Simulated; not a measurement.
For fluorite LaH2, LDA (plane waves, PAW) gives:

| Item | Result |
|---|---|
| lattice parameter a | 5.557 Å |
| bulk modulus B0 | 69.8 GPa |

**Question.** What does r²SCAN (plane waves, PAW) give for the same quantities?

**Answer.** 
- lattice constant a: 5.667 Å (increases by 2.0 %)
- bulk modulus: 64.2 GPa (shrinks by 8.0 %)

Changes are worked out from the printed values.

Unless a cell is named, each level is at its own relaxed cell (LDA 14.30, r²SCAN 15.16 Å³/atom).

Caveats: the bulk modulus is −V dP/dV from two relaxed cells at ±2 % in volume (LDA, r²SCAN); the relaxation could not lower the start's symmetry, so the cell can be a saddle point above a distorted one (LDA, r²SCAN). The program's density-functional and Hartree–Fock values are scalar-relativistic unless marked +SOC, with PAW data made under PBE.

The program is a code for electronic structure.
